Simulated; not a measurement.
Structure of amorphous silicon carbide (Si₄₀C₂₄) (periodic cell):

```xyz
64
Lattice="9.5304 0.0000 0.0000 0.0000 9.5304 0.0000 0.0000 0.0000 9.5304" Properties=species:S:1:pos:R:3 pbc="T T T"
Si     0.9616     8.7000     0.4295
Si     3.4347     2.6732     0.3205
Si     1.5100     8.4396     3.5156
Si     4.9593     8.4569     3.3185
Si     0.9578     4.5665     3.3645
Si     9.2226     5.7318     6.9787
Si     4.8556     4.1135     4.9789
Si     4.9898     5.4507     2.2412
Si     2.5381     7.0343     6.1401
Si     1.9049     5.3817     8.4584
Si     7.0575     4.1480     3.7189
Si     1.7494     3.8380     5.6350
Si     4.1424     9.3160     1.1347
Si     3.9999     2.4147     7.3897
Si     7.6130     7.1255     0.4704
Si     5.8696     0.2076     5.9602
Si     6.6211     7.4389     6.1109
Si     5.2659     4.9759     9.4071
Si     6.9418     1.4106     1.4432
Si     7.5635     4.1418     7.0708
Si     3.0266     8.8329     7.7110
Si     7.4151     1.9025     5.7804
Si     0.3640     7.9540     5.4941
Si     3.5447     1.1660     5.1559
Si     0.1678     3.3057     0.3760
Si     1.7652     1.4239     2.5618
Si     2.5773     6.2662     2.6434
Si     8.8880     0.2264     8.3761
Si     0.4619     1.1003     5.2927
Si     7.1236     7.6363     2.6989
Si     8.4571     0.0543     2.8406
Si     8.4872     2.5686     2.9275
Si     7.7061     4.7313     0.9678
Si     3.2341     6.6009     0.3484
Si     5.1126     1.9362     2.7950
Si     8.3926     5.9857     3.8748
Si     6.9258     2.9303     9.0887
Si     4.5980     6.6103     4.9187
Si     5.8690     6.9994     8.3215
Si     6.3373     9.2422     9.3621
C      2.8602     8.4464     0.0525
C      0.6683     2.5092     6.5144
C      1.4437     0.3097     7.4264
C      2.3723     2.4335     8.3507
C      5.0568     0.6397     4.2007
C      0.6943     9.4624     2.0835
C      8.7553     2.6036     7.0745
C      8.4260     6.8324     5.6234
C      9.4221     7.2478     0.0252
C      0.2439     9.3673     6.6752
C      6.5844     3.6243     5.5546
C      0.6506     2.9614     2.2522
C      4.2197     0.5715     6.8834
C      5.2543     3.7980     3.1710
C      1.9937     0.6707     4.3008
C      3.4946     3.0525     5.6556
C      4.9781     3.1686     8.8307
C      0.2979     6.3037     8.6552
C      3.5146     1.5272     1.7614
C      1.9074     3.6507     9.1636
C      1.5072     1.7125     7.4977
C      1.6230     5.4031     6.6032
C      8.4830     1.3038     4.2996
C      8.6711     2.1302     8.5506
```

The numbers are results of PBE, scalar-relativistic without spin-orbit coupling (plane waves to 420 eV, PAW), not measurements.

Preparation: random packing, a CHGNet melt and quench, and a DFT relaxation. The hot cell started wider than the set density and was brought back towards it in steps. It is the lowest in DFT energy of 2 quenches. It is a model cell: composition and starting density were chosen by hand, and all elements were melted together. No dispersion term was used. A short ab initio anneal came between quench and relaxation. Its density started from a set value of 2.73 and ended at 2.71 g/cm³. The simulated quench (nominally 210 K/ps over its main leg) is rapid and tends to freeze in more defects than a deposited or slowly cooled glass has. A cell of this size samples the disorder only roughly. The volume was free in the relaxation, at fixed shape. Stress components on the final sampling reach 2.9 GPa. On a 2×2×2 Γ-centred mesh force components of up to 0.23 eV/Å stay, since the relaxation ran on one k-point at (1/4, 1/4, 1/4).

Bonds are counted up to Si-Si 2.74 Å, Si-C 2.18 Å, C-C 1.76 Å.

Q: Give the coordination numbers, mean bond lengths and angles.

A: 
The mean coordination of Si comes out as 4.55 (2 with 3, 18 with 4, 16 with 5, 4 with 6) and the mean coordination of C comes out as 3.83 (4 with 3, 20 with 4). The mean Si-Si bond is 2.475 Å (spread 0.112 Å, 53 counted) and the mean Si-C bond is 1.913 Å (spread 0.046 Å, 76 counted). The mean C-C bond is 1.479 Å (spread 0.069 Å, 8 counted) and the bond angle at Si is mean 102.6°, spread 26.4°. The bond angle at C is mean 109.8°, spread 15.6°.
